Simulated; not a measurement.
Si (diamond structure), cut as (110) film, 9 layers, monohydride; geometry relaxed with PBE. The relaxation kept the symmetry of its start, so a lower minimum of less symmetry isn't excluded. The in-plane lattice is held at the bulk value. With PBE run with an electronic-structure code the gap on the k-mesh of the run is 0.87 eV. k-points: Γ-centred 5×7×1 mesh; occupations: Fermi-Dirac, 0.020 eV; spin polarisation not allowed. Spin-orbit coupling is left out.

Q: What gap does HSE06 give on the same geometry and mesh?

A: 1.45 eV, wider by 0.58 eV.
